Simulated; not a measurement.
## Worked sum: energy of configuration A over configuration B

Consider the energy of configuration A over configuration B. The value is E(A) − E(B).

A: a slab of Zr (hcp, P6₃/mmc) cut along (0001), 40 atoms, hexagonal cell of 9.69 Å (81.4 Å²), symmetry P3m1, 9.8 Å thick under 16 Å of vacuum, in-plane vectors held at the crystal's; planes from bottom to top: Zr9 × 4 | C | H3, its two faces unlike (dipole correction applied); added, foreign or displaced atoms, above the top plane: CH3 bound through C to 3 Zr at 2.55 Å; spin state with PBE: run without spin.

B: a slab of Zr (hcp, P6₃/mmc) cut along (0001), 40 atoms, hexagonal cell of 9.69 Å (81.4 Å²), symmetry P3, 10.7 Å thick under 16 Å of vacuum, in-plane vectors held at the crystal's; planes from bottom to top: Zr9 × 3 | Zr8 | Zr | CH3; added, foreign or displaced atoms, above the top plane: CH3 bound through C to 1 Zr at 2.25 Å; spin state with PBE: run without spin.

Setting: static, neutral cells (PAW) whose structures rest at the PBE level. The program runs with its PAW set soft_1. Other levels take these structures. The lattices are those relaxed with PBE, so at other levels the solids can be strained, which adds to the spread. Larger cells are relaxed from a start prepared with the learned potential CHGNet, on a coarser mesh till forces fall under 0.03 eV/Å, which some starts already meet. A dispersion term (D3(BJ), or D4 for r2SCAN) was computed beside these levels and is taken off wherever the name lacks it. Cell A has symmetry P3m1 and got no random move, so less symmetric positions, which may lie lower, weren't tried. Cell B has symmetry P3 and got no random move, so less symmetric positions, which may lie lower, weren't tried.

Total energies of the cells in eV, at zero smearing width. They compare only within one column; the weights balance every element.

| cell | atoms | weight | PBE | r2SCAN+D4 |
|---|---|---|---|---|
| A: Zr(0001) slab with CH3 | 40 | +1 | -150902.52585 | -151306.67897 |
| B: Zr(0001) slab with CH3 | 40 | −1 | -150901.75857 | -151305.75395 |

PBE: (-150902.52585) − (-150901.75857) = -0.767 eV.

r2SCAN+D4: (-151306.67897) − (-151305.75395) = -0.925 eV.

What follows from the PBE value: With equal degeneracies and no entropy terms, the ratio of A to B in equilibrium is exp(−ΔE/k_BT) with ΔE = -0.767 eV: 7.7×10^12 at 300 K and 7.3×10^3 at 1000 K.
